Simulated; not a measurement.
**Bi₂SO₂ (space group Pnnm, No. 58; a cell from a computed database, its experimental status unchecked)**

Bi$_{2}$SO$_{2}$ is taken in the orthorhombic space group Pnnm (No. 58), Pearson symbol oP10. Cell: a = 3.823 Å, b = 11.907 Å, c = 3.819 Å, α = β = γ = 90.00°. Bi on 4g has 4 O at 2.278–2.325 Å and 4 S at 3.128–3.253 Å. S on 2a is coordinated by 8 Bi at 3.128–3.253 Å (cubic). O on 4g is surrounded by 4 Bi at 2.278–2.325 Å (tetrahedral). (Neighbours: up to the widest gap in distance over summed covalent radii, below 1.35, at either atom; cation-cation and far metal-metal contacts left out.)

All numbers come from DFT with PBEsol, PAW potentials and a 420 eV plane-wave cutoff, no spin-orbit coupling. Γ-centred 9×3×9 mesh, Fermi–Dirac width 0.05 eV.

Volume per atom: 17.39 Å³
Density: 9.21 g/cm³
Band gap: 0.77 eV, indirect, (0.44, 0, 0) on the line Γ–X → Γ
Lowest conduction-band minima above the VBM: Γ 0.77 eV; U (1/2, 0, 1/2) 1.27 eV
Total energy: -5298.116 eV/atom (σ→0; compares only within this code and set-up)

Spin-orbit coupling, missing from the scalar runs, can matter with Bi. Whether these cells are dynamically stable was not tested.
